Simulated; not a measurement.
Starting structure for a constructed model of the (111) surface of fcc Cu, a layer of Ge in place of the third plane (bottom of the slab: a bare face, its two planes held).

```
CELL_PARAMETERS angstrom
      2.56680     0.00000     0.00000
     -1.28340     2.22291     0.00000
      0.00000     0.00000    26.50000
ATOMIC_POSITIONS crystal
  Cu 0.33333 0.66667 0.30500
  Cu 0.66667 0.33333 0.38409
  Cu 0.00000 0.00000 0.46317
  Ge 0.33333 0.66667 0.53954
  Cu 0.66667 0.33333 0.61591
  Cu 0.00000 0.00000 0.69500
```

Calculation: PBE (plane waves to 420 eV, PAW).

Set-up: 6 atoms, 10.3 Å thick at the start with caps and adatoms (thin: gaps and levels are the slab's own); mesh 17x17x1; 0.1 eV smearing; dipole correction on; 2 atoms held, the rest relaxed; held to the start's symmetry, so lower structures may exist; no spin, no spin-orbit, no U. Held atoms (counted from 1): 1, 2.

Problem. Which atoms move most when this structure relaxes, how far, and what energy is gained?

Solution. the energy falls by 0.21 eV. In PBE it lies 0.06 eV a 1x1 cell over the lowest computed structure of the same composition (a layer of Ge in place of the second plane). Moves over a fifth of the largest (Å, atoms counted from 1):

```
atom    Δx    Δy    Δz
----  ----  ----  ----
Cu5   0.00  0.00  0.54
Cu6   0.00  0.00  0.53
Ge4   0.00  0.00  0.26
```

Path of the relaxation:

```csv
step,E − E_final (eV),largest force component (eV/Å)
1,0.206,0.913
2,0.097,0.567
3,0.019,0.189
4,0.001,0.086
5,0.000,0.046
6,0.000,0.002
7,0.000,0.002
```
